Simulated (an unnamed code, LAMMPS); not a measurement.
Amorphous carbon, 1000 atoms, cooled at 50 K/ps under 6 GPa

Cell 20.54 × 20.54 × 20.54 Å, C1000, 1000 atoms. Prepared with Erhart-Albe potential (SiC_Erhart-Albe.tersoff) in LAMMPS: heated to 4700 K at 1.8 g/cm3, cooled to 500 K at 50 K/ps under 6 GPa, released and minimised. 

That structure was relaxed on with PBE, support functions at accuracy medium on the grid of 420 eV (unnamed code). Basis: localised support functions (accuracy medium) on a full density matrix. k-points: zone centre alone; occupations: Fermi-Dirac, 0.050 eV; spin polarisation not allowed. Spin-orbit coupling is left out.

The relaxation was stopped after a set number of steps, with force components up to 1.600 eV/Å left.

Problem. What does DFT change in the classical structure?

Solution. The energy falls by 171.8 meV an atom over 16 steps; atoms move by 0.321 Å root mean square, 1.28 Å at most.
```tsv
quantity	classical minimum	after DFT steps
2-fold atoms (%)	2.6	3.4
3-fold atoms (%)	90.6	86.2
4-fold atoms (%)	6.8	10.4
spread of bond angles (°)	5.8	11.5
energy over the crystal(s), each by its own level (eV/atom)	0.298	0.681
```
